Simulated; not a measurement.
Unnamed-code run on the (100) slab of Ir (cut from a hypothetical body-centred cubic crystal; real iridium is face-centred cubic; 4 atoms in the cell): self-consistent single point.

Computed with r2SCAN, default PAW files made with PBE (plane waves; the unnamed code).

```
Ir
1.0
    3.04781     0.00000     0.00000
    0.00000     3.04781     0.00000
    0.00000     0.00000    16.57170
Ir
4
Direct
  0.00000   0.00000   0.45402
  0.50000   0.50000   0.36206
  0.00000   0.00000   0.63794
  0.50000   0.50000   0.54598
```

Reference input (self-consistent single point, DFT, LDA (PW92), plane waves, default PAW files made with PBE): kpoints.mp_grid.grid = 14 14 1; hamiltonian.xc = lda; hamiltonian.pseudopotentials = {kind: paw} (the program's default PAW files); scf.occupations.method = cold; scf.occupations.width = 0.02 Ry. This run's input differs from it in these lines:

Unnamed-code input:
```diff
@@ -14,3 +14,3 @@
 hamiltonian:
-  xc: lda
+  xc: r2scan
   pseudopotentials: { kind: paw }
```

Log, with long lists cut:

```
SCF iter   1: F=—  HF=-47789.119724 eV  |F-HF|=—  |Δ(HF+E_count)|=         —  Δρ=1.35e-2  dr2=3.90e-1  dr2_τ=1.33e-1  ethr=1.77e-3  ⟨swp⟩=7.6  Hψ=6569  notcnv=0
all-band conjugate gradients solve this SCF's bands
preconditioner: auto → LDOS
SCF iter   2: F=—  HF=-47789.220443 eV  |F-HF|=—  |Δ(HF+E_count)|=   1.01e-1  S|Δr|=    0.00e0  Δρ=5.98e-3  dr2=7.31e-2  dr2_τ=7.28e-3  ethr=5.73e-4  ⟨swp⟩=2.2  Hψ=2437  notcnv=0  defer=9
   [... lines left out ...]
SCF iter   7: F=—  HF=-47789.212304 eV  |F-HF|=—  |Δ(HF+E_count)|=   5.30e-5  S|Δr|=    0.00e0  Δρ=1.54e-5  dr2=7.87e-7  dr2_τ=8.35e-8  ethr=6.75e-9  ⟨swp⟩=2.8  Hψ=2793  notcnv=0  defer=5
SCF iter   8: F=—  HF=-47789.212304 eV  |F-HF|=—  |Δ(HF+E_count)|=   6.64e-8  S|Δr|=    0.00e0  Δρ=6.22e-6  dr2=1.61e-7  dr2_τ=1.13e-8  ethr=1.16e-9  ⟨swp⟩=2.3  Hψ=2295  notcnv=0  defer=5
SCF iter   9: F=-47789.212304 eV  HF=-47789.212304 eV  |F-HF|=3.43e-9  |Δ(HF+E_count)|=   2.41e-8  S|Δr|=    0.00e0  Δρ=1.96e-6  dr2=9.35e-9  dr2_τ=4.59e-10  ethr=1.47e-10  ⟨swp⟩=10.5  Hψ=6334  notcnv=0
SCF 1 converged in 9 iterations: F = -47789.212304 eV  dr2 = 9.35e-9
Stability not checked (fill_not_monotonic)
Free energy (F): -47789.212304 eV
Internal energy: -47789.220353 eV  (E = F + TS)
E sigma→0 (E₀):  -47789.214987 eV
Entropy (-TS):   0.008048 eV (2.012 meV/atom)
Fermi energy:    5.855450 eV
--- Forces (eV/Å), atoms counted from 1 ---
  atom   1  Ir    -0.00000000     0.00000000    -0.91094093
  atom   2  Ir     0.00000000     0.00000000     0.22708392
  atom   3  Ir     0.00000000     0.00000000    -0.22708392
  atom   4  Ir     0.00000000     0.00000000     0.91094093
--- Stress (GPa, compression-positive) ---
       -6.841050       0.000000       0.000000
        0.000000      -6.841050       0.000000
        0.000000       0.000000       0.364254
  P = ⅓ Tr σ = -4.4393 GPa (-44.393 kbar)
  The stress holds the Pulay correction. Without it, at fixed plane waves, as pw.x and ABINIT print it: P = -4.4857 GPa
```

The run converged in 9 iterations. Against the reference run the largest force goes from 0.741 eV/Å, on the outer atoms, to 0.911 eV/Å, on the inner ones. The default cutoff changes with the functional, from 420 to 500 eV. The full log also holds: “WARN basis.ecutwfc = 500 eV, the default”.

The starting cell was generated: these elements placed on a structure prototype, without a prior relaxation; it is not the known phase of iridium. The slab is cut from that crystal, and its faces are unrelaxed. Spin-orbit coupling is off. Spin polarisation is off.
